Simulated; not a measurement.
**Worked example: self-consistent single point of CdTe (P3_121, 6 atoms in the cell) in the unnamed code**

Computed with PBEsol, default PAW files made with PBE (plane waves; the unnamed code).

The input file:

Unnamed-code input:
```yaml
# CdTe
crystal:
  lattice:
    - [4.651493, 0.000000, 0.000000]
    - [-2.325747, 4.028311, 0.000000]
    - [0.000000, 0.000000, 10.560880]
  atoms:
    - { symbol: Cd, position: [0.000000, 0.493630, 0.666667] }
    - { symbol: Cd, position: [0.506370, 0.506370, 0.000000] }
    - { symbol: Cd, position: [0.493630, 0.000000, 0.333333] }
    - { symbol: Te, position: [0.000000, 0.497120, 0.166667] }
    - { symbol: Te, position: [0.502880, 0.502880, 0.500000] }
    - { symbol: Te, position: [0.497120, 0.000000, 0.833333] }
kpoints:
  mp_grid: { grid: [7, 7, 3] }
hamiltonian:
  xc: pbesol
  pseudopotentials: { kind: paw }
scf:
  occupations: { method: fermi_dirac, width: 0.1 }
output:
  forces: true
  eigenvalues: true
  stress: true
```

The program printed (abridged):

```
WARN the atoms were moved onto the symmetric positions of the space group found under crystal.symmetry.tolerance 1.0e-5 (fractional …
WARN basis.ecutwfc = 420 eV, the default
WARN dft: RAYON_NUM_THREADS=1 ignored (pool sized by the plan → 1); use --threads N
Pseudopotentials: kind: paw
Pseudopotential: Cd, paw, valence charge 20
Pseudopotential: Te, paw, valence charge 16
Crystal: 6 atoms, lattice volume = 197.886 Å³
Basis set: ecut = 420 eV, 3845 PW (Γ), exchange–correlation on 64×64×144 points (8 copies of the dense FFT grid, shifted against one another)
Bands: 65, of which v1, the nominal top of the filled ones, is band 54 counted from 1 (53 counted from 0)
Symmetry: 6 space group operations
Space group: P3121 (ITA 152), of the structure as read, at distance tolerance 5.8e-5 Å
k-points: 20 of 147 (time reversal used)
PAW frozen core: Cd, regenerated for the run's functional, and the local potential with it
PAW frozen core: Te, regenerated for the run's functional, and the local potential with it
Initial density: superposition of atomic densities (neutral atoms: chi_scale 0, normalization atom), corrected by the library's trained network
Initial wavefunctions: pseudopotential atomic-orbital guess
Eigensolver: davidson
Functional: x = pbesol(κ = 0.804, μ = 0.12345679012345678), c = pbesol(β = 0.046)
SCF iter   1: F=—  HF=-45258.375968 eV  |F-HF|=—  |Δ(HF+E_count)|=         —  Δρ=3.70e-3  dr2=3.02e-2  ethr=1.77e-3  ⟨swp⟩=7.5  Hψ=5088  notcnv=0  defer=15
all-band conjugate gradients solve this SCF's bands
preconditioner: auto → Resta (q_TF=auto, 2.466 Å⁻¹)
SCF iter   2: F=—  HF=-45258.367593 eV  |F-HF|=—  |Δ(HF+E_count)|=   8.38e-3  Δρ=1.47e-3  dr2=6.79e-3  ethr=2.79e-5  ⟨swp⟩=2.0  Hψ=2039  notcnv=0  defer=19
SCF iter   3: F=—  HF=-45258.366284 eV  |F-HF|=—  |Δ(HF+E_count)|=   1.31e-3  Δρ=4.03e-4  dr2=4.09e-4  ethr=6.29e-6  ⟨swp⟩=2.0  Hψ=1769  notcnv=0  defer=19
SCF iter   4: F=—  HF=-45258.366337 eV  |F-HF|=—  |Δ(HF+E_count)|=   5.30e-5  Δρ=1.54e-4  dr2=5.18e-5  ethr=3.79e-7  ⟨swp⟩=2.1  Hψ=1791  notcnv=0  defer=19
SCF iter   5: F=—  HF=-45258.366489 eV  |F-HF|=—  |Δ(HF+E_count)|=   1.52e-4  Δρ=4.19e-5  dr2=4.45e-6  ethr=4.79e-8  ⟨swp⟩=2.0  Hψ=1641  notcnv=0  defer=19
SCF iter   6: F=—  HF=-45258.366493 eV  |F-HF|=—  |Δ(HF+E_count)|=   3.95e-6  Δρ=8.73e-6  dr2=1.47e-7  ethr=4.12e-9  ⟨swp⟩=2.0  Hψ=1783  notcnv=0  defer=19
SCF iter   7: F=-45258.366493 eV  HF=-45258.366493 eV  |F-HF|=1.86e-9  |Δ(HF+E_count)|=   1.56e-7  Δρ=1.55e-6  dr2=5.57e-9  ethr=9.26e-11  ⟨swp⟩=10.7  Hψ=5563  notcnv=0
SCF 1 converged in 7 iterations: F = -45258.366493 eV  dr2 = 5.57e-9
SCF converged after 7 iterations
Free energy (F): -45258.366493 eV
Harris-Foulkes:  -45258.366493 eV  (|F-HF|=1.86e-9)
Internal energy: -45258.360851 eV  (E = F + TS)
E sigma→0 (E₀):  -45258.363672 eV
Entropy (-TS):   -0.005642 eV (-0.940 meV/atom)
Fermi energy:    7.988674 eV
--- Per-component energies (eV) ---
  E_band       = -2333.396779
  E_kinetic    = 2052.552759
  E_local      = -15371.240877  (includes V_loc(G=0)·N_el)
  E_nonlocal   = -813.427549
  E_hartree    = 7766.298640
  E_xc         = -892.812999
  E_vxc        = -970.777987  (∫ρ·V_xc dr)
  E_paw        = -25797.474351  (= ΣΔE_a)
  E_vpaw       = -2763.107607  (= ΣTr[D̂ρ^β])
  E_aug_tail   = -0.000496  (compensation charges beyond the density's cutoff)
  E_ewald      = -12204.406303
  E_core_change = 2.150325  (= ΣΔE_core)
  E_smearing   = -0.005642  (= −TS)
  E_closure    = -0.000000  (closes the sum)
  Σ components = -45258.366493   (vs F -45258.366493, Δ=0.00e0)
--- Forces (eV/Å), atoms counted from 1 ---
  atom   1  Cd    -0.00204355     0.00353953     0.00000000
  atom   2  Cd    -0.00204355    -0.00353953     0.00000000
  atom   3  Cd     0.00408710     0.00000000    -0.00000000
  atom   4  Te    -0.00702074     0.01216028     0.00000000
  atom   5  Te    -0.00702074    -0.01216028    -0.00000000
  atom   6  Te     0.01404149     0.00000000    -0.00000000
  max |Σ_I F_I| component: 5.44e-17 eV/Å
--- Stress (GPa, compression-positive) ---
       -3.083771       0.000000       0.000000
       -0.000000      -3.083771       0.000000
        0.000000       0.000000      -3.498846
  P = ⅓ Tr σ = -3.2221 GPa (-32.221 kbar)
  The stress holds the Pulay correction. Without it, at fixed plane waves, as pw.x and ABINIT print it: P = -3.2501 GPa
--- Band table (eV; the first three rows and the last of 20) ---
  k-point 0: bands = ["-94.2807", "-94.2807", "-94.2807", "-55.3848", "-55.3848", "-55.3848", "-55.3688", "-55.3688", "-55.3686", "-55.3661", "-55.3661", "-55.3661", "-28.2776", "-28.2776", "-28.2764", "-28.2718", "-28.2717", "-28.2717", "-28.2389", [...]
  k-point 1: bands = ["-94.2807", "-94.2807", "-94.2807", "-55.3848", "-55.3848", "-55.3848", "-55.3688", "-55.3687", "-55.3686", "-55.3661", "-55.3661", "-55.3661", "-28.2779", "-28.2770", "-28.2766", "-28.2717", "-28.2717", "-28.2717", "-28.2389", [...]
  k-point 2: bands = ["-94.2807", "-94.2807", "-94.2807", "-55.3848", "-55.3848", "-55.3848", "-55.3688", "-55.3688", "-55.3686", "-55.3661", "-55.3661", "-55.3661", "-28.2776", "-28.2776", "-28.2764", "-28.2717", "-28.2717", "-28.2716", "-28.2388", [...]
  k-point 19: bands = ["-94.2807", "-94.2807", "-94.2807", "-55.3848", "-55.3848", "-55.3848", "-55.3688", "-55.3687", "-55.3687", "-55.3661", "-55.3661", "-55.3661", "-28.2779", "-28.2774", "-28.2767", "-28.2715", "-28.2714", "-28.2714", [...]
```

The run converged in 7 iterations.

The starting cell comes from a database of computed structures (which also holds hypothetical and non-ambient phases and stackings), without a prior relaxation at this level. Its lattice was rescaled by a random factor within 2.5 % of one. Spin-orbit coupling is off. With a pressure of about -3 GPa the cell is away from its equilibrium volume at this level. The unnamed code's pressure includes its estimate of the finite-basis (Pulay) stress. The run gives no clean gap (levels at the Fermi energy touch, overlap or are partly filled at this smearing), which alone does not show that the compound is a metal.
